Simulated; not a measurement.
N2 on the 1x1 (111) surface of fcc Cu, one in a 2x2 cell, energies for each (22.8 Å²). Energies are against N2(g), without zero-point or thermal terms; each row is named by its start.

These are PBE with D3(BJ) dispersion (plane waves to 420 eV, PAW) values and carry that method's errors.

Model: slab of 16 Cu atoms, 6.2 Å thick at the start under the adsorbate (thin: gaps and levels are the slab's own), 6x6x1 mesh, Fermi-Dirac 0.1 eV, dipole correction, 8 atoms held, the rest relaxed; each run with such symmetry as its start has (threefold for the top and hollow starts, which holds N2 upright there; only the bridge start lets it tilt and slide, so the rows don't compare sites at one orientation); no spin, no spin-orbit, no U.

A negative adsorption energy means that the adsorbate is more stable on the surface than in its reference. Starts that drift may end in the same place. Heights count from the host atoms within 0.3 Å of the top one.

```json
[
 {"starting site": "top Cu", "E_ads (eV)": "-0.12", "height (Å)": "3.22", "nearest host atom (Å)": "Cu 3.21", "bonded to": "none within bonding distance", "Δ work function (eV)": "-0.19", "lateral drift (Å)": "0.0"},
 {"starting site": "hollow Cu-Cu-Cu over Cu at depth 2.1 Å", "E_ads (eV)": "-0.11", "height (Å)": "3.34", "nearest host atom (Å)": "Cu 3.65", "bonded to": "none within bonding distance", "Δ work function (eV)": "-0.13", "lateral drift (Å)": "0.0"},
 {"starting site": "hollow Cu-Cu-Cu over Cu at depth 4.1 Å", "E_ads (eV)": "-0.11", "height (Å)": "3.33", "nearest host atom (Å)": "Cu 3.64", "bonded to": "none within bonding distance", "Δ work function (eV)": "-0.13", "lateral drift (Å)": "0.0"},
 {"starting site": "bridge Cu-Cu (span 2.6 Å)", "E_ads (eV)": "-0.15", "height (Å)": "3.39", "nearest host atom (Å)": "Cu 3.66", "bonded to": "none within bonding distance", "Δ work function (eV)": "-0.17", "lateral drift (Å)": "0.5"}
]
```
